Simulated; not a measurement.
Consider this model of amorphous Si30N41La.

```xyz
72
Lattice="9.4804 0.1123 0.2511 0.1123 9.7388 0.0088 0.2511 0.0088 9.1909" Properties=species:S:1:pos:R:3 pbc="T T T"
Si     3.5662     3.4554     9.2017
Si     7.2631     0.1179     3.4264
Si     1.8306     6.1201     3.0533
Si     6.0377     6.6988     6.2996
Si     4.6386     9.5712     6.4308
Si     5.8077     2.6550     7.1608
Si     6.9044     9.4442     7.7206
Si     4.0692     0.5328     8.8019
Si     3.9433     3.7685     2.8130
Si     8.3951     6.2135     6.6251
Si     6.1492     8.2494     1.4196
Si     1.3124     3.9708     7.3663
Si     2.7552     6.3320     6.0435
Si     8.1811     7.1890     3.8695
Si     5.6599     5.2001     1.6696
Si     2.4954     8.9260     4.3494
Si     1.5138     0.5622     7.1272
Si     8.8915     2.0895     2.1728
Si     6.5454     3.1324     4.0516
Si     4.2402     4.3154     6.2213
Si     3.6221     7.8981     1.5371
Si     2.0085     6.0410     9.1989
Si     8.6498     2.0637     7.9058
Si     9.1010     9.2108     5.9277
Si     4.8230     0.7320     3.6164
Si     2.5118     1.2676     2.1078
Si     8.5276     6.2356     1.5971
Si     0.7025     7.6943     7.9850
Si     7.6881     4.7156     8.4139
Si     8.5123     0.1703     0.5793
N      2.5358     4.5970     3.3077
N      7.2994     3.1305     7.8249
N      6.3378     1.3990     4.2061
N      9.1940     7.7089     6.8303
N      2.2294     6.9120     7.6290
N      4.4849     6.0275     6.0244
N      4.4358     8.8974     0.4318
N      8.2384     8.8086     4.5374
N      2.2750     7.1637     4.5161
N      7.4206     6.3156     5.1744
N      5.8810     9.3525     2.7071
N      2.7639     9.2481     2.6074
N      7.4397     8.9860     9.2910
N      0.0979     6.5994     0.0872
N      5.5906     4.2879     3.1821
N      6.9370     5.9972     7.5906
N      0.7854     9.3616     8.4490
N      8.5801     1.9122     0.4029
N      9.2498     4.8979     7.4150
N      8.1274     0.6123     6.9776
N      8.4736     0.3928     2.2754
N      5.4851     0.9509     7.6004
N      1.0537     2.0401     2.3748
N      3.0624     1.7611     0.4810
N      8.1688     3.1109     3.3961
N      7.5313     7.4117     2.3002
N      2.4343     4.5521     6.1203
N      3.7415     2.0317     3.1258
N      4.2918     4.2090     1.1401
N      4.4026     3.4679     7.7165
N      4.0469     9.5879     4.8617
N      1.2664     9.6843     5.4773
N      5.0900     6.8585     1.6319
N      7.3371     5.0641     0.9284
N      5.6103     3.3908     5.5992
N      5.9065     8.4030     6.7002
N      2.0587     4.3200     8.9176
N      9.5192     6.1482     3.1970
N      3.1412     0.1734     7.3907
N      2.3765     6.7142     1.4711
N      0.8451     2.2633     7.0579
La     0.7743     3.3202     4.2695
```

These are PBE, scalar-relativistic without spin-orbit coupling (plane waves to 420 eV, PAW) values and carry that method's errors.

The cell was made by melting and quenching with the CHGNet potential and then relaxed with DFT. N atoms were pushed apart under 1.9 Å during the dynamics, to hinder bonds among them. The hot cell started wider than the set density and was brought back towards it in steps. It is the lowest in DFT energy of 2 quenches. It is a model cell: composition and starting density were chosen by hand, and all elements were melted together. No dispersion term was used. Its density started from a set value of 3.14 and ended at 3.05 g/cm³. Cooling (nominally 450 K/ps over its main leg) ran many orders faster than in experiment, which tends to leave more defects and strain. A cell of this size samples the disorder only roughly. Volume and shape were free in the relaxation. Stress components on the final sampling reach 3.6 GPa. Cycles of charging lowered its energy after that relaxation.

Neighbours within Si-Si 2.60 Å, Si-N 2.18 Å, Si-La 3.20 Å, N-N 1.70 Å, N-La 3.06 Å, La-La 3.96 Å count as bonded. Two cations that share two anions don't count as bonded, nor two that share one unless they lie closer than Si-Si 2.38 Å, Si-La 3.11 Å, La-La 3.85 Å.

Question: Give the coordination numbers, mean bond lengths and angles.

Answer: 
* **Mean coordination of Si by anions**: 4.03 (29 with 4, 1 with 5)
* **Mean coordination of N**: 3.07 (38 with 3, 3 with 4)
* **Mean coordination of La by anions**: 5.00 (1 with 5)
* **Mean Si-N bond**: 1.764 Å (spread 0.058 Å, 121 counted)
* **Mean N-La bond**: 2.566 Å (spread 0.265 Å, 5 counted)
* **Bond angle at Si**: mean 109.3°, spread 13.5°
* **Bond angle at N**: mean 116.6°, spread 18.0°
* **Bond angle at La**: mean 105.3°, spread 31.1°

Question: Which atoms depart from the most common coordination of their element?

Answer: Si11 has 5 (N41 1.72 Å, N63 1.76 Å, N43 1.83 Å, N56 1.84 Å, N37 2.08 Å); N52 has 4 (Si6 1.79 Å, Si7 1.81 Å, Si5 1.89 Å, Si8 1.90 Å); N57 has 4 (Si12 1.77 Å, Si13 1.81 Å, Si20 1.82 Å, La72 2.77 Å); N71 has 4 (Si12 1.80 Å, Si23 1.81 Å, Si17 1.83 Å, La72 2.98 Å).

Question: List the pairs of like atoms that count as bonded by the rules above.

Answer: There are none by these rules.

Question: What Bader charges do the atoms carry, from a run on the zone centre alone?

Answer: Means (range): Si +3.08 e (+3.03 to +3.14), N -2.30 e (-2.36 to -2.14), La +1.95 e (+1.95 to +1.95).
| atom | charge (e) |
|---|---|
| Si1 | +3.14 |
| Si2 | +3.11 |
| Si3 | +3.07 |
| Si4 | +3.11 |
| Si5 | +3.06 |
| Si6 | +3.11 |
| Si7 | +3.07 |
| Si8 | +3.09 |
| Si9 | +3.07 |
| Si10 | +3.06 |
| Si11 | +3.11 |
| Si12 | +3.08 |
| Si13 | +3.06 |
| Si14 | +3.07 |
| Si15 | +3.06 |
| Si16 | +3.04 |
| Si17 | +3.05 |
| Si18 | +3.07 |
| Si19 | +3.07 |
| Si20 | +3.04 |
| Si21 | +3.03 |
| Si22 | +3.08 |
| Si23 | +3.08 |
| Si24 | +3.11 |
| Si25 | +3.09 |
| Si26 | +3.08 |
| Si27 | +3.06 |
| Si28 | +3.11 |
| Si29 | +3.09 |
| Si30 | +3.06 |
| N31 | -2.18 |
| N32 | -2.35 |
| N33 | -2.30 |
| N34 | -2.35 |
| N35 | -2.30 |
| N36 | -2.33 |
| N37 | -2.26 |
| N38 | -2.34 |
| N39 | -2.28 |
| N40 | -2.29 |
| N41 | -2.33 |
| N42 | -2.23 |
| N43 | -2.29 |
| N44 | -2.34 |
| N45 | -2.30 |
| N46 | -2.35 |
| N47 | -2.30 |
| N48 | -2.33 |
| N49 | -2.30 |
| N50 | -2.31 |
| N51 | -2.34 |
| N52 | -2.36 |
| N53 | -2.15 |
| N54 | -2.33 |
| N55 | -2.14 |
| N56 | -2.32 |
| N57 | -2.29 |
| N58 | -2.34 |
| N59 | -2.33 |
| N60 | -2.36 |
| N61 | -2.34 |
| N62 | -2.30 |
| N63 | -2.27 |
| N64 | -2.28 |
| N65 | -2.26 |
| N66 | -2.29 |
| N67 | -2.33 |
| N68 | -2.25 |
| N69 | -2.34 |
| N70 | -2.33 |
| N71 | -2.29 |
| La72 | +1.95 |
